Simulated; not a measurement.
Start of a relaxation of Ti(Si,Ge)2 alloy cell TiGeSi (TiSi2 (C54) type start), prepared with a machine-learned potential:

```
CELL_PARAMETERS angstrom
     -4.94316     4.22208    -4.39587
      4.94142     4.22006     4.39587
      4.94142     4.22006    -4.39587
ATOMIC_POSITIONS crystal
  Ti 0.75000 0.00310 0.24690
  Ti 0.00299 0.49960 0.49956
  Ti 0.25000 0.99694 0.75306
  Ti 0.49701 0.49745 0.00339
  Ti 0.87865 0.49881 0.12289
  Ti 0.12801 0.00165 0.37183
  Ti 0.37199 0.50016 0.62636
  Ti 0.62135 0.99846 0.87984
  Si 0.09448 0.34112 0.23115
  Si 0.33232 0.83027 0.49177
  Ge 0.57105 0.32419 0.76948
  Ge 0.83584 0.83736 0.00100
  Si 0.40553 0.67437 0.25336
  Ge 0.66416 0.16316 0.49848
  Ge 0.92895 0.65947 0.74686
  Si 0.16768 0.17591 0.00205
  Ge 0.80075 0.67150 0.37011
  Ge 0.04132 0.16646 0.61612
  Si 0.28972 0.66497 0.87667
  Si 0.53634 0.15878 0.13269
  Ge 0.45868 0.34255 0.37486
  Ge 0.69925 0.82914 0.62925
  Si 0.96366 0.33097 0.87756
  Si 0.21028 0.83361 0.12475
```

All values below come from PBE (plane waves to 420 eV, PAW). Scalar-relativistic, without spin–orbit coupling; the runs are not spin-polarised. Its k-point mesh 5×5×5, Fermi–Dirac width 0.05 eV.

Held fixed: nothing of the cell; free forces relaxed under 0.03 eV/Å.

**Question.** What does it relax into, and how much energy is released?

**Answer.** The energy falls by 0.178 eV, and the end has space group C2, which the start had and the run cannot lower.

```
CELL_PARAMETERS angstrom
     -4.94131     4.23923    -4.34883
      4.93711     4.23431     4.34883
      4.93711     4.23431    -4.34883
ATOMIC_POSITIONS crystal
  Ti 0.75000 0.00251 0.24749
  Ti 0.00695 0.50435 0.49740
  Ti 0.25000 0.99721 0.75279
  Ti 0.49305 0.49565 0.00260
  Ti 0.87995 0.49953 0.12279
  Ti 0.13043 0.00345 0.36961
  Ti 0.36957 0.49996 0.62698
  Ti 0.62005 0.99726 0.88043
  Si 0.09252 0.34065 0.23930
  Si 0.33863 0.83723 0.49773
  Ge 0.57531 0.32811 0.76003
  Ge 0.82958 0.83062 0.00177
  Si 0.40748 0.66818 0.25187
  Ge 0.67042 0.16865 0.49895
  Ge 0.92469 0.66466 0.74720
  Si 0.16137 0.16364 0.00140
  Ge 0.79652 0.66897 0.37444
  Ge 0.04270 0.16890 0.62020
  Si 0.28577 0.66263 0.87521
  Si 0.53811 0.16126 0.13045
  Ge 0.45730 0.33710 0.37379
  Ge 0.70348 0.82904 0.62755
  Si 0.96189 0.33144 0.87686
  Si 0.21423 0.83902 0.12314
```
